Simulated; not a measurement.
Data:

```
CELL_PARAMETERS angstrom
      4.43088    -0.12982     0.00000
     -0.15824     5.40054     0.00000
      0.00000     0.00000     3.37928
ATOMIC_POSITIONS crystal
  Fe 0.00000 0.00000 0.00000
  Fe 0.50000 0.50000 0.50000
  S  0.20101 0.37903 0.00000
  S  0.70155 0.12309 0.50000
  S  0.29845 0.87691 0.50000
  S  0.79899 0.62097 0.00000
```

No spin polarisation.

The values are results of DFT with r2SCAN, PAW potentials and a 500 eV plane-wave cutoff, spin-orbit coupling left out, not measurements. Γ-centred 8×6×10 mesh, Fermi–Dirac width 0.05 eV.

### Question
Predict the stress, band gap, smallest direct gap and gap character.

### Answer
* **Stress (xx, yy, zz, yz, xz, xy; compression positive)**: (0.69, 0.93, 0.53, 0.00, 0.00, 8.58) GPa
* **Band gap**: 1.30 eV
* **Smallest direct gap**: 1.51 eV
* **Gap character**: indirect, Y₂–Γ (11 % along) → k = (-1/2, 0, 0.200) in the run's primitive reciprocal basis

The cells carry an imposed strain or load. No phonon test of stability was made. The final runs are not spin-polarised. The cell was made from FeS2 (space group Pnnm, No. 58; non-magnetic) by this change: tensor shear ε_xy = −2.93 %.
